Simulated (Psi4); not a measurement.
Psi4 1.11, TPSS/def2-svp: Si(F)(OAc)(OMe)2 (CO[Si](F)(OC)OC(C)=O), 19 atoms. The geometry is a generated start, not checked to be a minimum at this level.

| Quantity | Result |
|---|---|
| task | energy |
| method | tpss |
| basis | def2-svp |
| memory | 3 GB |
| maxiter | 100 |
| keys of the molecule block | symmetry c1 |
| scf_type | df (default) |
| guess | auto, which took SAD (default) |
| scf_initial_accelerator | adiis (default) |
| e_convergence | 1e-06 (default) |
| d_convergence | 1e-06 (default) |
| dft_radial_points | 75 (default) |
| dft_spherical_points | 302 (default) |
| basis functions | 189 |
| grid points | 402855 |

```xyz
19

C     -2.8583    -1.5103    -0.2549
O     -1.4745    -1.3514    -0.0626
Si    -0.6726    -0.0366     0.3628
F     -1.0464     0.4352     1.8609
O     -0.9987     1.1553    -0.6535
C     -0.5119     2.4799    -0.7459
O      0.8411    -0.6294     0.5469
C      2.0214    -0.1802     0.1220
C      3.1448    -1.0768     0.5573
O      2.1503     0.8284    -0.5164
H     -3.2166    -0.8318    -1.0293
H     -3.0274    -2.5422    -0.5606
H     -3.3950    -1.3075     0.6725
H      0.5745     2.4717    -0.8352
H     -0.9574     2.9214    -1.6362
H     -0.8034     3.0486     0.1370
H      4.0465    -0.8429    -0.0013
H      3.3247    -0.9146     1.6195
H      2.8590    -2.1166     0.4171
```

One run each on 2 threads. Values of diis_max_vecs tried: 3, 6, 10 (default), 20.

Problem. Predict the course of the SCF iterations along this series.

Solution. Fewest SCF iterations, within one of each other: 6 with 11, 10 (default) with 11, 20 with 11. The count rises to 27 at 3. All converge to one solution.

```tsv
diis_max_vecs	SCF iterations	end
3	27	same solution
6	11	same solution
10 (default)	11	same solution
20	11	same solution
```
